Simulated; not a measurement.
# Effect of strain tensor (xx, yy, zz, yz, xz, xy) = (−0.86, −1.02, −0.05, +0.33, −0.26, −0.49) % on BaH2

Base system: BaH2 (space group P-3m1, No. 164; a = 4.089 Å, c = 3.502 Å). Axes: x lies along a and z along c of the hexagonal cell.

The change: the symmetric strain tensor [-0.0086 -0.0049 -0.0026; -0.0049 -0.0102 0.0032; -0.0026 0.0032 -0.0005], atoms relaxed at fixed cell.

Level of theory: r2SCAN+rVV10 (PAW; 500 eV plane waves; no SOC). k-mesh 9×9×9 (Γ-centred); smearing 0.05 eV (Fermi–Dirac).

```csv
quantity,base,changed,shift
volume per atom,16.90 Å³,16.57 Å³,-0.33 Å³
space group,P-3m1 (No. 164),P-1 (No. 2),–
energy relative to the base (free energy F),0 meV/atom,+0.8 meV/atom,+0.8 meV/atom
pressure,0.00 GPa,0.46 GPa,+0.46 GPa
band gap,1.15 eV,1.09 eV,-0.07 eV
gap character,direct at Γ,direct at Γ,–
electron mass (principal values),"0.30, 1.5, 1.5 mₑ","0.30, 1.4, 1.4 mₑ",–
hole mass (principal values),"0.22, 0.22, 2.2 mₑ","0.21, 0.21, 2.1 mₑ",–
"valley order (the lowest conduction-band minima on the path, energy above the VBM, named in the base's zone)",–,"Γ 1.09 eV; L (1/2, 0, 1/2) 1.29 eV; L (1/2, 1/2, 1/2) 1.30 eV; L (0, 1/2, 1/2) 1.30 eV",–
largest internal atomic displacement,–,0.024 Å,–
"stress (xx, yy, zz, yz, xz, xy; compression positive)",–,"(1.04, 0.74, -0.40, 0.03, -0.31, 0.19) GPa",–
```

Final structure:

```xyz
3
Lattice="4.0536 -0.0200 -0.0106 -2.0442 3.5149 0.0168 -0.0091 0.0114 3.4999" Properties=species:S:1:pos:R:3 pbc="T T T"
Ba     0.0000     0.0000     0.0000
H     -0.0117     2.3369     1.2651
H      2.0120     1.1693     2.2410
```

Cost of the whole job for the changed cell (relaxation, final SCF and bands): around 90 core-seconds (rough).

Masses are band curvatures over ±0.01 Å⁻¹ around the edge. One number stands for values within 4 % of each other. Relaxations keep the symmetry of their start, so a distortion to a lower symmetry or another phase is not found. BaH2 in this structure type is a model phase that may not exist. k-point labels follow each cell's own Brillouin zone.
